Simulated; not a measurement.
For ZnTe (zinc blende to within a small residual strain, described in a hexagonal cell of 6 atoms; start mp-571195), r²SCAN (plane waves, PAW) gives:

```
Item                    Value
---------------  ------------
cohesive energy  2.44 eV/atom
band gap              1.78 eV
```

### Question
What does HSE06 (plane waves, PAW) give for the same quantities?

### Answer

- cohesive energy: 2.30 eV/atom (drops by 0.14 eV/atom)
- band gap: 2.15 eV (goes up by 0.37 eV)

Changes are worked out from the printed values.

Unless a cell is named, each level is at its own relaxed cell (r²SCAN 28.58, HSE06 29.04 Å³/atom).

Levels without +SOC leave out spin–orbit coupling, which shifts energies and cells of such heavy elements.

Levels without +SOC have no spin–orbit coupling; where heavier elements are present it shifts gaps, mostly down, and can invert bands. Density-functional gaps are differences of (generalised) Kohn–Sham levels.

Caveats: the program's density-functional and Hartree–Fock values are scalar-relativistic unless marked +SOC, with PAW data made under PBE.

A start named mp-… is a Materials Project structure, which need not be a measured phase.
